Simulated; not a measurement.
Worked calculations on one periodic cell of amorphous Bi₂₀Se₃₀: Bi20Se30, 50 atoms, volume 1497.9 Å³, made by a melt-quench on the CHGNet potential and relaxed with DFT. It is a model cell: composition and starting density were chosen by hand, and all elements were melted together. Cycles of charging were run to anneal it. These are PBE-D3(BJ), scalar-relativistic without spin-orbit coupling, PAW (unnamed code default set, large-core Se) (plane waves to 420 eV) values and carry that method's errors. Sampling: a 2×2×2 Γ-centred mesh; Fermi-Dirac width 0.05 eV; no spin polarisation. Its volume was relaxed, its shape was free, and it stands at a mean pressure of 0.1 GPa with stress components up to 0.4 GPa; the relaxation ran on one k-point at (1/4, 1/4, 1/4). Its density went from a set 6.97 to 7.26 g/cm³. The cell is small and was quenched far faster than a real film, so it is one sample of the glass.

Total energies at the same level (extrapolated to zero smearing): the glass cell -325309.341 eV at 0.1 GPa; Bi2Se3, relaxed, -32531.6202 eV for 5 atoms.

Question: How much energy would crystallisation to that phase release at 0 K?

Answer: Per atom: -325309.341/50 − (-32531.6202/5) = -6506.1868 − (-6506.3240) = +0.1372 eV. A formula unit has 5 atoms, so this is 5 × 0.1372 = 0.686 eV, or 66 kJ/mol (1 eV = 96.485 kJ/mol). Read it as an upper bound for a slowly cooled glass; no measured value is set beside it.

Four energies for an added electron at PBE on one k-point at (1/4, 1/4, 1/4) (charged cells in a uniform background, spin-polarised): neutral at the neutral geometry -325309.487 eV; charged at the neutral geometry -325301.579 eV; charged and relaxed -325301.647 eV; neutral at the charged geometry -325309.421 eV.

Question: Find the two relaxation energies and their sum, the reorganisation energy.

Answer: On charging: -325301.579 − (-325301.647) = 0.068 eV. On discharging: -325309.421 − (-325309.487) = 0.066 eV. The sum is 0.134 eV. The carrier's level spreads over 33 of the 50 atoms' worth, more than a fifth of the atoms or a third of the atoms of its main element (six at least), and the sum is small, so it counts as a band carrier, whose relaxation energy shrinks as the cell grows. PBE's self-interaction favours spread-out carriers, so a hybrid can localise more.

Four energies for a hole at PBE on one k-point at (1/4, 1/4, 1/4) (charged cells in a uniform background, spin-polarised): neutral at the neutral geometry -325309.487 eV; charged at the neutral geometry -325316.339 eV; charged and relaxed -325316.393 eV; neutral at the charged geometry -325309.394 eV.

Question: Find the two relaxation energies and their sum, the reorganisation energy.

Answer: On charging: -325316.339 − (-325316.393) = 0.054 eV. On discharging: -325309.394 − (-325309.487) = 0.093 eV. The sum is 0.147 eV. The carrier's level spreads over 16 of the 50 atoms' worth, more than a fifth of the atoms or a third of the atoms of its main element (six at least), and the sum is small, so it counts as a band carrier, whose relaxation energy shrinks as the cell grows. PBE's self-interaction favours spread-out carriers, so a hybrid can localise more.
